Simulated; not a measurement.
# AgBr under a change: uniaxial strain ε_yy = +0.97 %

The parent structure is AgBr in the rock salt structure (space group Fm-3m, No. 225; a = 5.785 Å). Axes: x, y, z lie along the cube axes.

Now apply this change: the cell is stretched by 0.97 % along y with no lateral relaxation, atoms relaxed at fixed cell.

Computed with an electronic-structure code, r2SCAN, PAW, cutoff 500 eV, scalar-relativistic without spin-orbit coupling. Settings: 10×10×10 k-points, 0.05 eV Fermi–Dirac smearing.

| quantity | base | changed | shift |
|---|---|---|---|
| volume per atom | 24.20 Å³ | 24.43 Å³ | +0.23 Å³ |
| space group | Fm-3m (No. 225) | I4/mmm (No. 139) | – |
| energy relative to the base (free energy F) | 0 meV/atom | +0.5 meV/atom | +0.5 meV/atom |
| pressure (mean of the normal stresses, compression positive) | 0.00 GPa | -0.42 GPa | -0.42 GPa |
| band gap | 1.29 eV | 1.26 eV | -0.03 eV |
| gap character | – | indirect, N → Γ | – |
| electron mass | 0.22 mₑ (at Γ) | 0.22 mₑ (at Γ) | – |
| valley order (the lowest conduction-band minima on the path, energy above the VBM, named in the base's zone) | Γ 1.29 eV; X along ⟨100⟩ 2.24 eV | Γ 1.26 eV; X along [100] 2.22 eV; X along [010] 2.24 eV | – |
| stress (xx, yy, zz, yz, xz, xy; compression positive) | – | (-0.33, -0.60, -0.33, 0.00, 0.00, 0.00) GPa | – |

Cost of the whole job for the changed cell (relaxation, final SCF and bands): roughly 40 core-seconds.

Masses are band curvatures over ±0.01 Å⁻¹ around the edge. No phonon test of stability was made. k-point labels follow each cell's own Brillouin zone.
